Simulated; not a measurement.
The reference is MoS₂ in the 3R-MoS2 type structure (space group R3m, No. 160; layered, stacked along the Cartesian z axis).

```
CELL_PARAMETERS angstrom
      1.57661     0.91026     5.99789
     -1.57661     0.91026     5.99789
      0.00000    -1.82051     5.99789
ATOMIC_POSITIONS crystal
  Mo 0.00002 0.00002 0.00002
  S  0.75353 0.75353 0.75353
  S  0.57975 0.57975 0.57975
```

Cartesian axes are those of the cell as printed.

Level of theory: DFT with PBE-D3(BJ), PAW potentials and a 420 eV plane-wave cutoff, no spin-orbit coupling, earlier PAW set.

For the base:

| Property | Value |
|---|---|
| Band gap | 0.77 eV |
| Smallest direct gap | 1.77 eV |

One thing is altered: strain tensor (xx, yy, zz, yz, xz, xy) = (−0.17, +1.67, −1.38, −0.79, −0.09, −2.24) %; the atoms relax in the strained cell.

**Question.** Predict the new band gap.

**Answer.** The band gap falls by 0.044 eV to 0.72 eV.

**Question.** Estimate the effect on the largest internal atomic displacement.

**Answer.** The largest internal atomic displacement amounts to 0.028 Å.

**Question.** What happens to the smallest direct gap?

**Answer.** The smallest direct gap decreases by 0.11 eV (1.77 eV → 1.66 eV).

No phonon test of stability was made.
